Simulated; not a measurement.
Step by step: formation energy of H_Al + H_i in Al (fcc, Fm-3m)

We look at the formation energy of H_Al + H_i in Al (fcc, Fm-3m). Reaction: 107 Al (fcc) + H2 (gas) → cell A.

A: a supercell of 108 sites of Al (fcc, Fm-3m) with H on an Al site (1 H at 0.91 Å); H off the lattice sites (1 H at 0.91 Å); the two H atoms are 0.91 Å apart, so this is in effect a stretched H2 molecule inside one Al vacancy, not two separate defects; spin state with PBE: run without spin.

The program with PAW potentials; structures come from PBE+D3(BJ) relaxations, nuclei static, no net charge. The program runs with its PAW set soft_1. Other levels take these structures. The lattices are those relaxed with PBE+D3(BJ), so at other levels the solids can be strained, which adds to the spread. Larger cells are relaxed from a start prepared with the learned potential CHGNet, on a coarser mesh till forces fall under 0.03 eV/Å, which some starts already meet. Space groups of crystals are read within 0.01 Å. Mesh and cell size may move defect energies by 0.1 eV or more. Cell A has symmetry P4/mmm within 0.02 Å and got no random move, so less symmetric positions, which may lie lower, weren't tried.

Total energies of the cells in eV, at zero smearing width. They compare only within one column; the weights balance every element.

| cell | atoms | weight | r2SCAN+D4 | RPBE |
|---|---|---|---|---|
| A: Al:H_Al + H_i | 109 | +1 | -57866.68029 | -57855.51334 |
| Al (fcc) | 108 | −107/108 | -58377.16396 | -58365.65212 |
| H2 (gas) | 2 | −1 | -31.88981 | -32.07063 |

r2SCAN+D4: (-57866.68029) − 107/108 × (-58377.16396) − (-31.88981) = 1.844 eV.

RPBE: (-57855.51334) − 107/108 × (-58365.65212) − (-32.07063) = 1.787 eV.
